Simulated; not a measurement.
Base system: Ni in the hcp (Mg type) structure (space group P6_3/mmc, No. 194; a = 2.4536 Å, c = 4.0436 Å; ferromagnetic; relaxed with 0.1 eV smearing). Axes: x lies along a and z along c of the hexagonal cell.

All numbers come from plane-wave PAW DFT at the r2SCAN level (unnamed code 500 eV), without spin-orbit coupling.

Base values:

- Pressure: 0.0 GPa
- Shortest interatomic distance: 2.454 Å

Perturbation: uniaxial strain ε_yy = −0.26 %, all other strain components held at zero; the atoms relax in the strained cell.

### Question
What happens to the pressure?

### Answer
The pressure (mean of the normal stresses, compression positive) goes from zero to 0.6 GPa.

### Question
What does the calculation give for the shortest interatomic distance after the change?

### Answer
The shortest interatomic distance drops by 0.005 Å, from 2.454 Å to 2.449 Å.

The magnetic state is the one reached from the starting moments; the real material's order can differ, and small cells can't hold many antiferromagnetic ones. Whether these cells are dynamically stable was not tested. This is not the structure that Ni has at room temperature and ambient pressure.
